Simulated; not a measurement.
The reference is AlAs in the zinc blende structure (space group F-43m, No. 216; a = 5.677 Å). Axes: x, y, z lie along the cube axes.

Calculations: r2SCAN, spin-orbit coupling left out, earlier PAW set.

One thing is altered: the cell is compressed by 0.81 % along y with no lateral relaxation, atoms relaxed at fixed cell.

Question: What does the calculation give for the energy relative to the base after the change?

Answer: The energy grows by 0.5 meV/atom.

Question: Estimate the effect on the hole mass.

Answer: The hole mass amounts to 0.14 mₑ along y, 0.47 mₑ across (at Γ).

The levels and masses belong to the bands next to the band gap. The cells carry an imposed strain or load. Masses are band curvatures over ±0.01 Å⁻¹ around the edge. No phonon test of stability was made.
